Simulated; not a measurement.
## Sn, response to strain

Consider Sn in the diamond structure (space group Fd-3m, No. 227; relaxed with 0.1 eV smearing).

```yaml
crystal:
  lattice:
    - [0.00000, 3.32768, 3.32768]
    - [3.32768, 0.00000, 3.32768]
    - [3.32768, 3.32768, 0.00000]
  atoms:
    - { symbol: Sn, position: [0.25000, 0.25000, 0.25000] }
    - { symbol: Sn, position: [0.00000, 0.00000, 0.00000] }
```

Cartesian axes are those of the cell as printed.

Strains are applied to the cell and any free atomic positions relax; under biaxial strain the out-of-plane vector relaxes too; under stress the whole cell relaxes.

The values are results of PBE/PAW, scalar-relativistic without spin-orbit coupling, not measurements.

Notes on the quantities. pressure: mean of the normal stresses, compression positive; energy relative to the base: free energy F.

| case | pressure | energy relative to the base | space group |
|---|---|---|---|
| base | 0.0 GPa | 0 meV/atom | Fd-3m (No. 227) |
| biaxial strain −3.96 %, plane normal [001], relaxed out of plane | 1.7 GPa | +22 meV/atom | I4_1/amd (No. 141) |
| biaxial strain −2.10 %, plane normal [001], relaxed out of plane | 0.8 GPa | +6.0 meV/atom | I4_1/amd (No. 141) |
| uniaxial strain ε_yy = +3.56 % | -1.1 GPa | +7.6 meV/atom | I4_1/amd (No. 141) |
| uniaxial strain ε_zz = −2.32 % | 0.9 GPa | +3.5 meV/atom | I4_1/amd (No. 141) |
| uniaxial strain ε_zz = +1.82 % | -0.6 GPa | +2.0 meV/atom | I4_1/amd (No. 141) |
| uniaxial strain ε_zz = +3.85 % | -1.2 GPa | +8.8 meV/atom | I4_1/amd (No. 141) |
| uniaxial stress, 2 GPa tension along x | – | +11 meV/atom | I4_1/amd (No. 141) |
| tensor shear ε_xz = +0.78 % | 0.0 GPa | +0.7 meV/atom | Imma (No. 74) |
| uniaxial stress, 1 GPa tension along x | – | +3.0 meV/atom | I4_1/amd (No. 141) |

Stability under load was not tested beyond the relaxation.
